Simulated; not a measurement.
The reference is Bi in the A7 type structure (space group R-3m, No. 166; a = 4.4725 Å, c = 11.2797 Å (hexagonal axes)).

Method: PBEsol-D3(BJ), no spin-orbit coupling.

For the base:

```
Quantity           Result
---------------  --------
Volume per atom  32.57 Å³
```

It is then changed as follows: full substitution Bi → Os; the structure is relaxed again.

Tabulated Pauling electronegativity and covalent radius: Bi 2.02, 1.48 Å; Os 2.20, 1.44 Å.

Predict the new volume per atom.

The volume per atom decreases by 18.484 Å³ to 14.08 Å³.

Stability against distortions was not tested. As relaxed here, Os is a hypothetical phase, not in the database extracts checked. The final runs are not spin-polarised. Os (to Im-3m) changed shape or symmetry markedly on relaxing and may have left the parent's structure type.
